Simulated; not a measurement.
The parent structure is InN in the wurtzite structure (space group P6_3mc, No. 186).

```xyz
4
Lattice="3.5369 0.0000 0.0000 -1.7685 3.0631 0.0000 0.0000 0.0000 5.7136" Properties=species:S:1:pos:R:3 pbc="T T T"
In     1.7685     1.0210     0.0116
In     0.0000     2.0420     2.8684
N      1.7685     1.0210     3.5605
N      0.0000     2.0420     0.7037
```

Method: DFT with PBEsol, PAW potentials and a 420 eV plane-wave cutoff, spin-orbit coupling left out.

Before the change:

The volume per atom is 15.48 Å³.

It is then changed as follows: full substitution In → Ga, then cell and atoms are relaxed.

Tabulated Pauling electronegativity and covalent radius: In 1.78, 1.42 Å; Ga 1.81, 1.22 Å.

Problem. How does this affect the volume per atom?

Solution. The volume per atom decreases by 4.104 Å³ to 11.37 Å³.

No phonon test of stability was made. The final runs are not spin-polarised.
